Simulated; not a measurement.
The reference is Ru in the hcp (Mg type) structure (space group P6_3/mmc, No. 194; relaxed with 0.1 eV smearing).

```yaml
crystal:
  lattice:
    - [2.72191, 0.00000, 0.00000]
    - [-1.36096, 2.35725, 0.00000]
    - [0.00000, 0.00000, 4.29398]
  atoms:
    - { symbol: Ru, position: [0.66667, 0.33333, 0.75000] }
    - { symbol: Ru, position: [0.33333, 0.66667, 0.25000] }
```

Cartesian axes are those of the cell as printed.

Computed with an electronic-structure code, PBE, PAW, cutoff 420 eV, without spin-orbit coupling.

Strains are applied to the cell and any free atomic positions relax.

One change was made to it. Results:

The energy grows by 24 meV/atom; the shortest interatomic distance decreases by 0.039 bohr to 4.989 bohr.

Q: What was done to the base?
A. uniaxial strain ε_xx = −2.50 %
B. uniaxial strain ε_xx = −3.00 %
C. uniaxial strain ε_xx = −1.50 %

A: B, uniaxial strain ε_xx = −3.00 %. For comparison, the energy relative to the base in the other runs: uniaxial strain ε_xx = −2.50 % gives +16 meV/atom; uniaxial strain ε_xx = −1.50 % gives +5.7 meV/atom.

No phonon test of stability was made. The final runs are not spin-polarised.
